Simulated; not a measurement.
Reference: TiO2 (I4_1/amd), PBEsol, rigid bands (plane waves, PAW, scalar-relativistic); axes and stresses refer to this cell.

```
CELL_PARAMETERS angstrom
     -1.88479     1.88479     4.77659
      1.88479    -1.88479     4.77659
      1.88479     1.88479    -4.77659
ATOMIC_POSITIONS crystal
  Ti 0.00000 0.00000 0.00000
  Ti 0.75000 0.25000 0.50000
  O  0.95751 0.45751 0.50000
  O  0.20751 0.20751 0.00000
  O  0.79249 0.79249 0.00000
  O  0.54249 0.04249 0.50000
```

The Seebeck coefficient, p-type 1e19 cm⁻³ is 477 μV/K. The Seebeck coefficient, n-type 1e19 cm⁻³ comes out as -279 μV/K. The electron mass along x comes out as 0.42 mₑ.

Change: biaxial strain xx = yy = +1.5 %, z clamped, atoms kept at their fractional positions. What happens to Seebeck coefficient, p-type 1e19 cm⁻³, Seebeck coefficient, n-type 1e19 cm⁻³, electron mass along x?

Seebeck coefficient, p-type 1e19 cm⁻³ moves little, to 477 μV/K; Seebeck coefficient, n-type 1e19 cm⁻³ moves little, to -282 μV/K; electron mass along x goes up slightly, to 0.43 mₑ.

Change: biaxial strain xx = yy = -3 %, z clamped. What happens to Seebeck coefficient, p-type 1e19 cm⁻³, Seebeck coefficient, n-type 1e19 cm⁻³, electron mass along x?

Seebeck coefficient, p-type 1e19 cm⁻³ moves little, to 481 μV/K; Seebeck coefficient, n-type 1e19 cm⁻³ moves little, to -274 μV/K; electron mass along x falls to 0.40 mₑ.

Change: hydrostatic pressure -2 GPa. What happens to Seebeck coefficient, p-type 1e19 cm⁻³, Seebeck coefficient, n-type 1e19 cm⁻³, electron mass along x?

Seebeck coefficient, p-type 1e19 cm⁻³ moves little, to 482 μV/K; Seebeck coefficient, n-type 1e19 cm⁻³ moves little, to -281 μV/K; electron mass along x goes up slightly, to 0.43 mₑ.

Masses are for dilute carriers at 300 K, harmonic means over directions unless an axis is named. Seebeck coefficients are for the stated density at 300 K, with one relaxation time for all states and whether or not that doping can be reached. Spin-orbit coupling is left out unless a row names it. Stresses and pressures are the targets of the relaxation.  The structure type is held under load, also where the real crystal would transform.

TiO2 (I4_1/amd) is not the form stable at room temperature and pressure; it is a metastable, high-pressure, high- or low-temperature or hypothetical form.
